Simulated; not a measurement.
# Band gap of LiAlO₂ (R-3m, No. 166, 4 atoms in the cell; start mp-8001; a measured phase of this formula has another space group) at several levels of theory

No measured value is used here.

```csv
level (code),value (eV),cell (Å³/atom)
LDA,6.85,7.73
PBE,6.17,8.27
PBEsol,6.38,8.04
PBE-D3(BJ),6.53,7.97
PBE-D4,6.43,8.05
r²SCAN,7.48,7.99
r²SCAN-D4,7.58,7.92
r²SCAN+rVV10,7.51,7.93
HSE06,8.51,7.97
PBE0,9.21,7.99
```

Computed values are for a static lattice.  LDA, PBE, PBEsol, PBE-D3(BJ), PBE-D4, r²SCAN, r²SCAN-D4, r²SCAN+rVV10, HSE06, PBE0: the gap is read on the k mesh or supercell of the run alone and can be too large. LDA, PBE, PBEsol, PBE-D3(BJ), PBE-D4, r²SCAN, r²SCAN-D4, r²SCAN+rVV10, HSE06: the relaxation could not lower the start's symmetry, so the cell can be a saddle point above a distorted one. Values are at the level's own relaxed cell; PBE0 at the r²SCAN cell. K meshes differ between the levels. The program's density-functional and Hartree–Fock values are scalar-relativistic unless marked +SOC, with PAW data made under PBE.

A start named mp-… is a Materials Project structure, which need not be a measured phase.

The program is a code for electronic structure.
